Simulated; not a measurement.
System: YN (model structure, started from the tenorite type, Fm-3m, No. 225, 4 atoms in the cell). Method: PBE-D3(BJ) (plane waves, PAW).

Run with plane-wave cutoff 500 eV, 12×12×6 k mesh (along the axes of the cell as run), Fermi–Dirac smearing 0.05 eV, scalar-relativistic PAW data made under PBE.

Cell (relaxed at this level):

```cif
data_N4Y4
_chemical_formula_sum 'Y4 N4'
_space_group_name_H-M_alt 'Fm-3m'
_space_group_IT_number 225
_space_group_name_Hall '-F 4 2 3'
_cell_length_a 4.86887
_cell_length_b 4.86887
_cell_length_c 4.86887
_cell_angle_alpha 90.000
_cell_angle_beta 90.000
_cell_angle_gamma 90.000
loop_
_atom_site_label
_atom_site_type_symbol
_atom_site_symmetry_multiplicity
_atom_site_Wyckoff_symbol
_atom_site_fract_x
_atom_site_fract_y
_atom_site_fract_z
_atom_site_occupancy
Y1 Y 4 a 0.00000 0.00000 0.00000 1
N1 N 4 b 0.50000 0.50000 0.50000 1
```
(The calculation used a cell of 4 atoms; values per cell refer to that cell.)

Problem. Predict the band gap.

Solution. 
- band gap = 0.17 eV (on the SCF k mesh)

Spin–orbit coupling is not included.

Computed values are for the static lattice.

Cost on a shared machine: roughly 100 core-seconds.

A model structure was made by putting elements into a prototype or built by hand; here it ended with the formula and space group of a phase in our tables.

The program is a code for electronic structure.
